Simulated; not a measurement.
**How far PBE and PBEsol part for CsSnBr3, tensor shear ε_yz = +3.89 %**

Take CsSnBr3 in the cubic perovskite structure (space group Pm-3m, No. 221; a = 5.8962 Å) as the base. Axes: x, y, z lie along the cube axes.

(Cell as relaxed with PBE.)

Levels (PAW, earlier PAW set): PBE (420 eV, no spin-orbit coupling); PBEsol (420 eV, no SOC).

Each level relaxes its own structure.

```
base                      PBE    PBEsol
-------------------  --------  --------
volume per atom      41.00 Å³  38.31 Å³
lattice parameter a  589.6 pm  576.4 pm
band gap              0.65 eV   0.22 eV
```

Perturbation: a pure shear with ε_yz = ε_zy = 0.0389; the atoms relax in the strained cell.

| quantity | PBE | PBEsol |
|---|---|---|
| stress (xx, yy, zz, yz, xz, xy; compression positive) | (0.01, 0.02, 0.02, -0.41, 0.00, 0.00) GPa | (0.00, 0.02, 0.02, -0.40, 0.00, 0.00) GPa |
| energy relative to the base (free energy F) | +4.0 meV/atom | +3.6 meV/atom |
| band gap | 0.56 eV | 0.11 eV |
| shortest interatomic distance | 294.8 pm | 288.2 pm |

PBE's energy relative to the base lies 0.4 meV/atom above PBEsol's; PBE's band gap lies 0.45 eV above PBEsol's; PBE's shortest interatomic distance lies 6.6 pm above PBEsol's (2.3 %). Neither level is exact; PBEsol is the comparison here, not a measurement.

Stability against distortions was not tested. Many cubic perovskites are stable only at high temperature; tilts and polar distortions were not tested. A zero or small gap of CsSnBr3 can be the functional's error rather than a property of the material.
